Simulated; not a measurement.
Base system: a 24-atom supercell of CdO in the rock salt structure (space group Fm-3m, No. 225) at its relaxed geometry.

```xyz
24
Lattice="0.0000 4.6902 4.6902 4.6902 -4.6902 4.6902 4.6902 4.6902 0.0000" Properties=species:S:1:pos:R:3 pbc="T T T"
O      0.0000     0.0000     0.0000
O      2.3451     2.3451     0.0000
O      2.3451     0.0000     2.3451
O      4.6902     2.3451     2.3451
O      4.6902     0.0000     4.6902
O      7.0353     2.3451     4.6902
O      0.0000     2.3451     2.3451
O      2.3451     4.6902     2.3451
O      2.3451     2.3451     4.6902
O      4.6902     4.6902     4.6902
O      4.6902     2.3451     7.0353
O      7.0353     4.6902     7.0353
Cd     2.3451     2.3451     2.3451
Cd     4.6902     4.6902     2.3451
Cd     4.6902     2.3451     4.6902
Cd     2.3451     0.0000     4.6902
Cd     7.0353     2.3451     7.0353
Cd     4.6902     0.0000     7.0353
Cd     2.3451     4.6902     4.6902
Cd     4.6902     7.0353     4.6902
Cd     4.6902     0.0000     2.3451
Cd     2.3451     2.3451     7.0353
Cd     7.0353     0.0000     4.6902
Cd     4.6902    -2.3451     4.6902
```

All numbers come from PBEsol/PAW, scalar-relativistic without spin-orbit coupling.

Base values:

The pressure comes out as 0.0 GPa and the mean distance from the defect site to its nearest host atoms comes out as 2.35 Å.

The change: a neutral Mn on a Cd site, atoms relaxed at fixed cell, starting from a slightly rattled geometry.

Tabulated Pauling electronegativity and covalent radius: Cd 1.69, 1.44 Å; Mn 1.55, 1.39 Å (the radius for low-spin Mn; high-spin Mn is larger).

Problem. What does the calculation give for the pressure after the change?

Solution. The pressure goes from zero to -0.6 GPa.

Problem. Predict the new total moment of the cell.

Solution. The total moment of the cell amounts to 4.2 μB.

Problem. How does this affect the largest displacement of a host atom from its site in the perfect cell?

Solution. The largest displacement of a host atom from its site in the perfect cell comes out as 0.39 Å.

Problem. What does the calculation give for the mean distance from the defect site to its nearest host atoms after the change?

Solution. The mean distance from the defect site to its nearest host atoms shrinks by 0.20 Å, from 2.35 Å to 2.15 Å. The shell is strongly distorted: the short Mn–O bonds are 1.96 Å, and others are much longer than the mean.

The cell is small, so the values are those of an ordered compound at a high defect concentration; dilute-limit values will differ. The mesh was chosen for an insulator and is coarse for the gapless case. No Hubbard U is applied and the magnetic state is the run's own (MnCd11O12 magnetic); small cells can't hold the antiferromagnetic order that many such compounds have, so gaps and moments can be off. Spin-polarised in the final run: Mn on a Cd site; the other runs are not. The defect cell is spin-polarised and ends with 4.2 μB, a fractional moment that hangs on the mesh and smearing. It is below that of high-spin Mn²⁺, the usual state of Mn on such a site, and no other magnetic state is compared here.
